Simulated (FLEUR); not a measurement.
## FLEUR on TmHg (P4mm, 2 atoms in the cell)

The first run did not converge. Several remedies were tried. Method: DFT, PBEsol, all-electron FLAPW (FLEUR), scalar-relativistic valence.

The input file:

```xml
<?xml version="1.0" encoding="UTF-8" standalone="no"?>
<fleurInput fleurInputVersion="0.39">
   <comment>
      TmHg                                                                                                
   </comment>
   <calculationSetup>
      <cutoffs Kmax="3.8" Gmax="11.4" GmaxXC="11.4" numbands="0"/>
      <scfLoop itmax="60" minDistance="0.00001" maxIterBroyd="15" imix="Anderson" alpha="0.05" precondParam="0.0" spinf="2.0"/>
      <coreElectrons ctail="T" frcor="F" kcrel="0" coretail_lmax="0"/>
      <xcFunctional name="PBEs" relativisticCorrections="F"/>
      <magnetism jspins="2"/>
      <soc l_soc="F" theta="0.0" phi="0.0" spav="F"/>
      <expertModes spex="0" secvar="F"/>
      <geometryOptimization l_f="T" forcealpha="1.0" forcemix="BFGS" epsdisp="0.00001" epsforce="0.00001"/>
      <ldaU l_linMix="F" mixParam="0.05" spinf="1.0"/>
   </calculationSetup>
   <cell>
      <bzIntegration valenceElectrons="41.0" mode="hist" fermiSmearingEnergy="0.00367493">
         <kPointListSelection listName="default-1"/>
         <!-- k-points included here -->
         <xi:include xmlns:xi="http://www.w3.org/2001/XInclude" href="kpts.xml"> </xi:include>
      </bzIntegration>
      <!-- symmetry operations included here -->
      <xi:include xmlns:xi="http://www.w3.org/2001/XInclude" href="sym.xml"> </xi:include>
      <bulkLattice scale="1.0">
         <bravaisMatrix>
            <row-1>    6.8524455046000003     0.0000000000000000     0.0000000000000000</row-1>
            <row-2>    0.0000000000000000     6.8524455046000003     0.0000000000000000</row-2>
            <row-3>    0.0000000000000000     0.0000000000000000     6.8524455046000003</row-3>
         </bravaisMatrix>
      </bulkLattice>
   </cell>
   <atomSpecies>
      <species name="Thulium (T2.000" element="Tm" atomicNumber="69">
         <mtSphere radius="2.68" gridPoints="925" logIncrement="0.014"/>
         <atomicCutoffs lmax="10" lnonsphr="8"/>
         <electronConfig flipSpins="F">
            <coreConfig>(1s1/2) (2s1/2) (2p1/2) (2p3/2) (3s1/2) (3p1/2) (3p3/2) (4s1/2) (3d3/2) (3d5/2) (4p1/2) (4p3/2) (4d3/2) (4d5/2)</coreConfig>
            <valenceConfig>(5s1/2) (5p1/2) (5p3/2) (6s1/2) (4f5/2) (4f7/2)</valenceConfig>
            <stateOccupation state="(4f5/2)" spinUp="3.0" spinDown="2.5714285714286"/>
            <stateOccupation state="(4f7/2)" spinUp="4.0" spinDown="3.4285714285714"/>
         </electronConfig>
         <energyParameters s="6" p="6" d="5" f="4"/>
         <lo type="SCLO" l="0" n="5" eDeriv="0"/>
         <lo type="SCLO" l="1" n="5" eDeriv="0"/>
      </species>
      <species name="Mercury (Hg)" element="Hg" atomicNumber="80">
         <mtSphere radius="2.68" gridPoints="925" logIncrement="0.015"/>
         <atomicCutoffs lmax="10" lnonsphr="8"/>
         <electronConfig flipSpins="F">
            <coreConfig>(1s1/2) (2s1/2) (2p1/2) (2p3/2) (3s1/2) (3p1/2) (3p3/2) (4s1/2) (3d3/2) (3d5/2) (4p1/2) (4p3/2) (5s1/2) (4d3/2) (4d5/2) (4f5/2) (4f7/2)</coreConfig>
            <valenceConfig>(5p1/2) (5p3/2) (6s1/2) (5d3/2) (5d5/2)</valenceConfig>
         </electronConfig>
         <energyParameters s="6" p="6" d="5" f="5"/>
         <lo type="SCLO" l="1" n="5" eDeriv="0"/>
         <lo type="HELO" l="2" n="6" eDeriv="0"/>
      </species>
   </atomSpecies>
   <atomGroups>
      <atomGroup species="Thulium (T2.000">
         <relPos label="                   1">1.000/2.000 1.000/2.000 -.4862110000</relPos>
         <force calculate="T" relaxXYZ="TTT"/>
      </atomGroup>
      <atomGroup species="Mercury (Hg)">
         <relPos label="                   2">.0000000000 .0000000000 .0000000000</relPos>
         <force calculate="T" relaxXYZ="TTT"/>
      </atomGroup>
   </atomGroups>
   <output dos="F" band="F" slice="F">
      <checks vchk="F" cdinf="F"/>
      <bandDOS minEnergy="-.5*Htr" maxEnergy="0.5*Htr" sigma="0.015" storeEVData="T"/>
      <vacuumDOS vacdos="F" integ="F" star="F" nstars="0" locx1="0.0" locy1="0.0" locx2="0.0" locy2="0.0" nstm="0" tworkf="0.0"/>
      <unfoldingBand unfoldBand="F" supercellX="1" supercellY="1" supercellZ="1"/>
      <plotting iplot="0" polar="F">
         <plot TwoD="T" vec1="  1.0  0.0  0.0" vec2="  0.0  1.0  0.0" vec3="  0.0  0.0  1.0" zero="  0.0  0.0  0.0" file="plot"/>
      </plotting>
      <chargeDensitySlicing numkpt="0" minEigenval="0.0" maxEigenval="0.0" nnne="0" pallst="F"/>
      <specialOutput eonly="F"/>
      <magneticCircularDichroism mcd="F" energyLo="-10.0" energyUp="0.0"/>
   </output>
  <!-- We include the file relax.xml here to enable relaxations (see documentation) -->
  <xi:include xmlns:xi="http://www.w3.org/2001/XInclude" href="relax.xml"> <xi:fallback/> </xi:include>
</fleurInput>

<!--
Command line when calling inpgen (only for documentation purposes):
inpgen -f inp.txt

Initial (original) inpgen input (only for documentation purposes):
TmHg
&input film=f /
1.0000000000 0.0000000000 0.0000000000
0.0000000000 1.0000000000 0.0000000000
0.0000000000 0.0000000000 1.0000000000
6.8524455046
1.0 1.0 1.0

2
69 0.5000000000 0.5000000000 0.5137890000 : 2.00
80 0.0000000000 0.0000000000 0.0000000000 : 0.00

&comp jspins=2 /
&exco xctyp='PBEs' /
&kpt div1=4 div2=4 div3=4 gamma=t /
&end /
-->
```

Log, with long lists cut:

```
 Iteration:     1   Distance:      82.24002458 me/bohr^3
 Iteration:     2   Distance:      33.80673408 me/bohr^3
 Iteration:     3   Distance:      11.28925069 me/bohr^3
 Iteration:     4   Distance:      25.87045341 me/bohr^3
 Iteration:     5   Distance:      10.95087808 me/bohr^3
   [... 51 lines left out ...]
 Iteration:    57   Distance:       0.00012973 me/bohr^3
 Iteration:    58   Distance:       0.00012121 me/bohr^3
 Iteration:    59   Distance:       0.00011711 me/bohr^3
 Iteration:    60   Distance:       0.00009243 me/bohr^3
 Run finished successfully
 Stop message:
   all done

[file out, last iteration]
             iter=     60
[...]
          total density-effective poten   -5.8128240069E+04
          total charge density-energy d   -6.5093998382E+02
 Updated energy parameters for spin:           1
 Updated energy parameters for spin:           2
[...]
 fermi energy and band-weighting factors:

[...]
FERMIE:
   [... lines left out ...]
          first approx. to ef    (T=0)  :   0.353514 htr   (energy of the highest occ. eigenvalue)
FERHIS:  Fermi-Energy by histogram:
          bandgap                     :   0.000250 htr
          charge neutrality (T=0)     :   0.015625    (zero if the highest occ. eigenvalue is "entirely" occupied)
     EF_NEWTON:  Adjust Fermi-Energy by Newton-Method.
 Direct bandgap for spin            1 :    2.8739919750022713E-002  Htr
 Direct bandgap for spin            2 :    3.1871537665864036E-003  Htr
 ---->    free energy=                    -33234.3584834679 htr
   [... lines left out ...]
SPIN-2 FORCE FOR ATOM TYPE=  2  X=  0.000   Y=  0.000   Z=  0.000      FX_SP = 0.000000 FY_SP = 0.000000 FZ_SP =-0.002827
 ***** TOTAL FORCES ON ATOMS *****
 TOTAL FORCE FOR ATOM TYPE=  1  X=  3.426   Y=  3.426   Z= -3.332
                       FX_TOT= 0.000000 FY_TOT= 0.000000 FZ_TOT=-0.002923
 TOTAL FORCE FOR ATOM TYPE=  2  X=  0.000   Y=  0.000   Z=  0.000
                       FX_TOT= 0.000000 FY_TOT= 0.000000 FZ_TOT= 0.002922
No new postions, force convergence required= 0.00001; max force distance= 0.00000
---->    distance of charge densities for spin  1                 it=   60:     0.000002 me/bohr**3
---->    distance of charge densities for spin  2                 it=   60:     0.000091 me/bohr**3
---->    distance of charge densities for it=   60:     0.000091 me/bohr**3
---->    distance of spin densities for it=   60:     0.000092 me/bohr**3
GENERALIZED ANDERSON MIXING: alpha=   0.05000 History-length=3
     ******* it= 60  is completed********
```

Which changes of the SCF settings fix it?

Several could match; the one computed here: Convergence came with: precondParam: 0 → 1; alpha: 0.05 → 0.2; precondParam: 0 → 0.5; fermiSmearingEnergy: 0.00367493 Htr → 0.00734986 Htr. The first three agree within 1 meV/atom. The wider smearing also changes the result: -452176.6594 against -452176.4827 eV/atom, so its energy can't be compared with those at the original smearing.

```json
[
 {"change": "precondParam: 0 → 1", "ending": "converged", "iterations": "41", "energy (eV/atom)": "-452176.4827", "net moment (μB/atom)": "0.59"},
 {"change": "alpha: 0.05 → 0.2", "ending": "converged", "iterations": "37", "energy (eV/atom)": "-452176.4827", "net moment (μB/atom)": "0.59"},
 {"change": "alpha: 0.05 → 0.02", "ending": "not converged", "iterations": "60", "energy (eV/atom)": "–", "net moment (μB/atom)": "–"},
 {"change": "precondParam: 0 → 0.5", "ending": "converged", "iterations": "43", "energy (eV/atom)": "-452176.4827", "net moment (μB/atom)": "0.59"},
 {"change": "fermiSmearingEnergy: 0.00367493 Htr → 0.00734986 Htr", "ending": "converged", "iterations": "34", "energy (eV/atom)": "-452176.6594", "net moment (μB/atom)": "0.62"}
]
```

The starting cell comes from a database of computed structures (which also holds hypothetical and non-ambient phases and stackings), without a prior relaxation at this level. Its lattice was rescaled by up to half a per cent. One atom was moved a little off its site on purpose. Spin-orbit coupling is off.
